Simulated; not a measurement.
Take Na2S in the anti-fluorite structure (space group Fm-3m, No. 225; a = 6.5679 Å) as the base. Axes: x, y, z lie along the cube axes.

Level of theory: Kohn–Sham DFT with the PBE functional, run with PAW and 420 eV plane waves, no SOC.

Modification: the cell is stretched by 2.00 % along z with no lateral relaxation; the atoms relax in the strained cell.

Question: Predict the stress tensor and what it implies for the stiffness.

Answer: Stress of the strained cell less that of the base (GPa, compression positive):
```
  -0.28    0.00    0.00
   0.00   -0.28    0.00
   0.00    0.00   -1.05
```

Then −Δσ_ii/ε with ε = 0.0200 gives secant stiffness values (nonlinear terms included at this strain): C33 ≈ 52 GPa, C13 ≈ 14 GPa and C23 ≈ 14 GPa.

No phonon test of stability was made.
